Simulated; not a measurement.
Starting geometry of a relaxation of a model of amorphous Si₃₀N₄₁In, as a machine-learned potential (CHGNet) left it. It is a model cell: composition and starting density were chosen by hand, and all elements were melted together.

```yaml
crystal:
  lattice:
    - [9.34354, 0.00000, 0.00000]
    - [0.00000, 9.34354, 0.00000]
    - [0.00000, 0.00000, 9.34354]
  atoms:
    - { symbol: Si, position: [0.37464, 0.21627, 0.73598] }
    - { symbol: Si, position: [0.78709, 0.29494, 0.85330] }
    - { symbol: Si, position: [0.54989, 0.74290, 0.96898] }
    - { symbol: Si, position: [0.06012, 0.11995, 0.82800] }
    - { symbol: Si, position: [0.08265, 0.66956, 0.72229] }
    - { symbol: Si, position: [0.71195, 0.46860, 0.37287] }
    - { symbol: Si, position: [0.58036, 0.04154, 0.88728] }
    - { symbol: Si, position: [0.10537, 0.91243, 0.62031] }
    - { symbol: Si, position: [0.28161, 0.90305, 0.91125] }
    - { symbol: Si, position: [0.99421, 0.99377, 0.12241] }
    - { symbol: Si, position: [0.60054, 0.80084, 0.67904] }
    - { symbol: Si, position: [0.69886, 0.95722, 0.43166] }
    - { symbol: Si, position: [0.36663, 0.51567, 0.92187] }
    - { symbol: Si, position: [0.78154, 0.58758, 0.79818] }
    - { symbol: Si, position: [0.75318, 0.74647, 0.20237] }
    - { symbol: Si, position: [0.88989, 0.20038, 0.35538] }
    - { symbol: Si, position: [0.49887, 0.95577, 0.16780] }
    - { symbol: Si, position: [0.11554, 0.37566, 0.81330] }
    - { symbol: Si, position: [0.49050, 0.20314, 0.39848] }
    - { symbol: Si, position: [0.86203, 0.69045, 0.50619] }
    - { symbol: Si, position: [0.00291, 0.69980, 0.03173] }
    - { symbol: Si, position: [0.63662, 0.48702, 0.07102] }
    - { symbol: Si, position: [0.71315, 0.20150, 0.14035] }
    - { symbol: Si, position: [0.39001, 0.61587, 0.45527] }
    - { symbol: Si, position: [0.38334, 0.89120, 0.46959] }
    - { symbol: Si, position: [0.79889, 0.05208, 0.65559] }
    - { symbol: Si, position: [0.18698, 0.12176, 0.37075] }
    - { symbol: Si, position: [0.22547, 0.82681, 0.21391] }
    - { symbol: Si, position: [0.56004, 0.40233, 0.64383] }
    - { symbol: Si, position: [0.07367, 0.44541, 0.48605] }
    - { symbol: N, position: [0.43051, 0.40224, 0.77734] }
    - { symbol: N, position: [0.74594, 0.68928, 0.65179] }
    - { symbol: N, position: [0.61468, 0.86483, 0.85208] }
    - { symbol: N, position: [0.55447, 0.50460, 0.47761] }
    - { symbol: N, position: [0.71939, 0.13345, 0.80324] }
    - { symbol: N, position: [0.34338, 0.76659, 0.34315] }
    - { symbol: N, position: [0.45731, 0.47163, 0.08090] }
    - { symbol: N, position: [0.11145, 0.97785, 0.26664] }
    - { symbol: N, position: [0.40447, 0.05851, 0.83397] }
    - { symbol: N, position: [0.72730, 0.56136, 0.21566] }
    - { symbol: N, position: [0.95489, 0.64039, 0.86383] }
    - { symbol: N, position: [0.44459, 0.75680, 0.58299] }
    - { symbol: N, position: [0.77616, 0.79895, 0.37815] }
    - { symbol: N, position: [0.65402, 0.95214, 0.60284] }
    - { symbol: N, position: [0.67899, 0.28185, 0.31683] }
    - { symbol: N, position: [0.81748, 0.08940, 0.47268] }
    - { symbol: N, position: [0.18695, 0.82121, 0.76227] }
    - { symbol: N, position: [0.73406, 0.41762, 0.72634] }
    - { symbol: N, position: [0.19427, 0.22128, 0.74777] }
    - { symbol: N, position: [0.58896, 0.08566, 0.07295] }
    - { symbol: N, position: [0.33470, 0.92192, 0.09539] }
    - { symbol: N, position: [0.59032, 0.80088, 0.14187] }
    - { symbol: N, position: [0.09707, 0.49130, 0.66874] }
    - { symbol: N, position: [0.52409, 0.00659, 0.35839] }
    - { symbol: N, position: [0.88914, 0.51157, 0.44684] }
    - { symbol: N, position: [0.13993, 0.68007, 0.14350] }
    - { symbol: N, position: [0.23868, 0.50809, 0.41997] }
    - { symbol: N, position: [0.89059, 0.82972, 0.10157] }
    - { symbol: N, position: [0.33239, 0.21951, 0.30964] }
    - { symbol: N, position: [0.19893, 0.45111, 0.95542] }
    - { symbol: N, position: [0.96662, 0.27648, 0.86232] }
    - { symbol: N, position: [0.49181, 0.23452, 0.58132] }
    - { symbol: N, position: [0.72674, 0.33613, 0.02135] }
    - { symbol: N, position: [0.37934, 0.70703, 0.91381] }
    - { symbol: N, position: [0.02468, 0.75532, 0.56174] }
    - { symbol: N, position: [0.23847, 0.00254, 0.51598] }
    - { symbol: N, position: [0.10024, 0.00666, 0.96718] }
    - { symbol: N, position: [0.88024, 0.13128, 0.18283] }
    - { symbol: N, position: [0.05337, 0.26283, 0.41503] }
    - { symbol: N, position: [0.67069, 0.60825, 0.93929] }
    - { symbol: N, position: [0.97584, 0.02091, 0.69522] }
    - { symbol: In, position: [0.25816, 0.44450, 0.19387] }
```

These are PBE, scalar-relativistic without spin-orbit coupling (plane waves to 420 eV, PAW) values and carry that method's errors. Sampling: the zone centre alone; Fermi-Dirac width 0.02 eV; no spin polarisation. The cell may change its volume and shape.

Bonds are counted up to Si-Si 2.60 Å, Si-N 2.20 Å, Si-In 2.78 Å, N-N 1.70 Å, N-In 2.56 Å, In-In 3.12 Å. Two cations that share two anions don't count as bonded, nor two that share one unless they lie closer than Si-Si 2.38 Å, Si-In 2.71 Å, In-In 3.04 Å.

Q: What does the relaxation do?

A: The energy falls by 43 meV/atom in 30 steps, and the largest force component goes from 0.84 to 0.020 eV/Å. Self-consistency was reached. The volume changes by +0.6 %, to 820.4 Å³ (the energy change holds a step of up to some meV/atom where a fresh plane-wave basis is taken at the new cell). Stress components of up to 0.0 GPa stay. Mean coordination at one set of cut-offs (metal atoms count anions alone where O, N, F or Cl are present): Si 4.00 to 4.03, N 3.05 to 3.05, In 5.00 to 4.00. A later run seeded with moments lost them.

Q: Which 6 atoms move most, and how (Å, apart from the cell's own change and a common shift)?

A: 
```csv
atom,dx,dy,dz
N64,0.90,-0.52,-0.74
In72,-0.19,0.55,-0.38
N70,0.60,0.12,0.30
Si9,-0.21,0.52,0.08
Si21,-0.45,0.03,-0.13
Si11,-0.27,-0.22,0.26
```
